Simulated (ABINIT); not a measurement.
# Several settings converged on SrF2 (I4mm, 3 atoms in the cell)

```xyz
3
Lattice="0.0000 2.8855 2.8855 2.8855 0.0000 2.8855 2.8855 2.8855 0.0000" Properties=species:S:1:pos:R:3 pbc="T T T"
Sr     0.0000     0.0000     0.0500
F      1.4427     1.4427     1.4427
F      4.3282     4.3282     4.3282
```

Base method: PBE, PAW (JTH v2.0 PBE PAW) (plane waves; ABINIT).

Base settings: pseudos = [Sr.GGA_PBE-JTH.xml, F.GGA_PBE-JTH.xml]; ecut = 653 eV; pawecutdg = 1306 eV; pawxcdev = 0; occopt = 3; tsmear = 0.02 eV; ngkpt = 3 3 3; nshiftk = 1; shiftk = 0 0 0; potentials = JTH v2.0 PBE PAW.

The count of work is k-points × plane waves × bands × iterations; it is no time. Core times come from one kind of shared machine, to one figure; runs under 30 s give none.

**The cutoff for other potential files**

Level: DFT, PBE, plane waves, norm-conserving pseudopotentials (PseudoDojo nc-sr-05 PBE standard).

In this ladder: pseudos = [Sr.upf, F.upf]; pawecutdg = default; pawxcdev = default; potentials = PseudoDojo nc-sr-05 PBE standard.

The second cell is the first with its lattice scaled by 0.98.

The mesh stays at the base's, so the ladder's end is converged at best in this setting alone.

Only quantities that move along the ladder and can be compared are tabulated; the gap is left out on so coarse a mesh.

```csv
ecut,free energy less the last step's (meV/atom),energy of the compressed cell less the first (meV/atom),pressure (GPa),largest difference of a force vector from the last step's (eV/Å),count of work / last
517 eV,4132.49,17.90,-125.37,0.041,0.100
626 eV,1449.91,-29.17,-61.09,0.031,0.13
789 eV,189.39,33.76,-10.97,0.002,0.20
980 eV,7.64,33.05,2.04,0.000,0.28
1143 eV,0.61,33.16,3.05,0.000,0.38
1361 eV,0.42,33.15,3.05,0.000,0.50
1714 eV,0.23,33.14,3.05,0.000,0.65
2286 eV,0.00,33.15,3.06,0.000,1.0
```

Coarsest ecut that holds the forces within 0.005 eV/Å of the last step, with all finer ones: 789 eV, at 0.20 of the last step's count of work; the step before is off by 0.031 eV/Å.

Coarsest ecut that holds the pressure within 0.2 GPa of the last step, with all finer ones: 1143 eV, at 0.38 of the last step's count of work; the step before is off by 1.0 GPa.

Coarsest ecut that holds the energy of the compressed cell less the first within 1 meV/atom of the last step, with all finer ones: 789 eV, at 0.20 of the last step's count of work; the step before is off by 62 meV/atom.

The energy difference between the two cells stays within 1 meV/atom of the last step's from 789 eV on, the total only from 1143 eV on: much of the error is common to both cells and cancels.

At the lowest cutoff the pressure lies 128 GPa under the last step's, the usual sign of Pulay stress in an incomplete plane-wave basis.

**The density cutoff**

The second cell is the first with its lattice scaled by 0.98.

The mesh stays at the base's, so the ladder's end is converged at best in this setting alone.

Only quantities that move along the ladder and can be compared are tabulated; the gap is left out on so coarse a mesh.

| pawecutdg | free energy less the last step's (meV/atom) | energy of the compressed cell less the first (meV/atom) | pressure (GPa) |
|---|---|---|---|
| 653 eV | -0.76 | 33.64 | 2.69 |
| 816 eV | 0.25 | 33.77 | 2.83 |
| 980 eV | -0.39 | 34.13 | 2.85 |
| 1306 eV | -0.26 | 34.19 | 2.80 |
| 1633 eV | -0.04 | 33.94 | 2.79 |
| 2612 eV | 0.00 | 34.01 | 2.81 |

Coarsest pawecutdg that holds the pressure within 0.1 GPa of the last step, with all finer ones: 816 eV; the step before is off by 0.12 GPa.

Coarsest pawecutdg that holds the free energy within 0.5 meV/atom of the last step, with all finer ones: 816 eV; the step before is off by 0.76 meV/atom.

Coarsest pawecutdg that holds the energy of the compressed cell less the first within 0.2 meV/atom of the last step, with all finer ones: 980 eV; the step before is off by 0.24 meV/atom.

**The relaxed cell against the cutoff**

On SrF₂ (Fm-3m, 3 atoms in the cell): atoms on their sites.

In this ladder: ionmov = 2; ntime = 40; tolmxf = 0.0002 Ha/bohr; optcell = 2; dilatmx = 1.08; ecutsm = 0.5 Ha. Moved along: pawecutdg.

The mesh stays at the base's, so the ladder's end is converged at best in this setting alone.

Only quantities that move along the ladder and can be compared are tabulated; the gap is left out on so coarse a mesh.

| ecut | relaxed volume (Å³/atom) | relaxation steps | core time / last (rough) |
|---|---|---|---|
| 327 eV | 16.036 | 5 | 0.7 |
| 381 eV | 16.368 | 6 | 1 |
| 435 eV | 16.195 | 4 | 0.8 |
| 544 eV | 16.733 | 5 | 0.9 |
| 653 eV | 16.717 | 3 | 0.3 |
| 762 eV | 16.728 | 5 | 0.7 |
| 952 eV | 16.730 | 4 | 1 |
| 1279 eV | 16.720 | 4 | 1 |

Coarsest ecut that holds the relaxed volume within 0.084 Å³/atom of the last step, with all finer ones: 544 eV; the step before is off by 0.52 Å³/atom.

At the lowest cutoff the cell relaxes to a volume 4.1 % smaller than at the highest.

On the base run: the starting cell has typed, rounded lattice constants, without a prior relaxation at this level. Its lattice was rescaled by up to half a per cent. One atom was moved a little off its site on purpose.
